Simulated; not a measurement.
The parent structure is GeO₂ (space group P3_121, No. 152; a = 5.0935 Å, c = 5.7677 Å).

(Cell as relaxed with PBE.)

Levels (PAW): PBE (420 eV, no spin-orbit coupling); r2SCAN (500 eV, spin-orbit coupling left out).

Each level relaxes its own structure.

```
base                      PBE    r2SCAN
-------------------  --------  --------
volume per atom      14.40 Å³  13.59 Å³
lattice parameter a   5.093 Å   4.989 Å
band gap              3.22 eV   4.22 eV
```

Now apply this change: an isotropic linear strain of +0.76 %, atoms relaxed at fixed cell.

```csv
quantity,PBE,r2SCAN
band gap,3.18 eV,4.18 eV
smallest direct gap,3.26 eV,4.25 eV
electron mass,"0.39 mₑ along c, 0.45 mₑ across (at Γ)","0.39 mₑ along c, 0.43 mₑ across (at Γ)"
"pressure (mean of the normal stresses, compression positive)",-0.86 GPa,-0.94 GPa
shift of the gap caused by the change,-0.04 eV,-0.04 eV
```

PBE's band gap lies 1.00 eV below r2SCAN's; PBE's smallest direct gap lies 0.99 eV below r2SCAN's; PBE's pressure lies 0.08 GPa above r2SCAN's; the two agree on the shift of the gap caused by the change. Neither level is exact; r2SCAN is the comparison here, not a measurement.

Masses are band curvatures over ±0.01 Å⁻¹ around the edge. Stability against distortions was not tested.
